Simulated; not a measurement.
## Surface energies

Each row is the mean of a relaxed slab's two faces; brackets name the reservoirs of atoms in excess. Values in J/m².

Computed with an electronic-structure code (plane waves, PAW), its PAW set soft_1, cutoff 420 eV, 500 eV for r2SCAN. The structures are at rest with PBE, within the held lattices; other levels are single points on them. Neutral cells; Fermi-Dirac smearing of at most 0.10 eV in the solids, energies taken to zero width. The lattices are those relaxed with PBE, so at other levels the solids can be strained, which adds to the spread. A dispersion term (D3(BJ), or D4 for r2SCAN) was computed beside these levels and is taken off wherever the name lacks it. No zero-point or thermal terms. Cells are local rest points, mostly with their start's symmetry. The runs are scalar-relativistic, without spin-orbit coupling. Values are for these cell sizes.

```tsv
system	PBE	r2SCAN	PBEsol	RPBE	LDA
Ag(100), 11 atoms on 9 Å²	0.83	1.01	1.10	0.62	1.26
Rh(111), 5 atoms on 6 Å²	2.05	2.27	2.45	1.80	2.63
Mg(0001), 3 atoms on 9 Å²	0.54	0.61	0.62	[?]	0.64
Ru(0001), 4 atoms on 6 Å²	2.65	2.86	3.06	2.42	3.22
Ru(0001), 7 atoms on 6 Å²	2.63	2.84	3.04	2.40	3.20
Bi(0001), 12 atoms on 18 Å²	0.17	0.18	0.29	0.05	0.36
HfC(100), 8 atoms on 11 Å², ends C/Hf | C/Hf	1.75	1.91	2.01	[?]	2.16
Rh(111), 6 atoms on 6 Å²	2.04	2.27	2.44	1.80	2.62
Pt(111), 6 atoms on 7 Å²	1.51	1.75	1.94	1.26	2.13
Os(0001), 8 atoms on 7 Å²	3.00	3.25	3.43	[?]	3.57
```

Q: Complete the blanks.

A: 
- Mg(0001), 3 atoms on 9 Å², RPBE: 0.48
- HfC(100), 8 atoms on 11 Å², ends C/Hf | C/Hf, RPBE: 1.55
- Os(0001), 8 atoms on 7 Å², RPBE: 2.78

The program is an electronic-structure code.
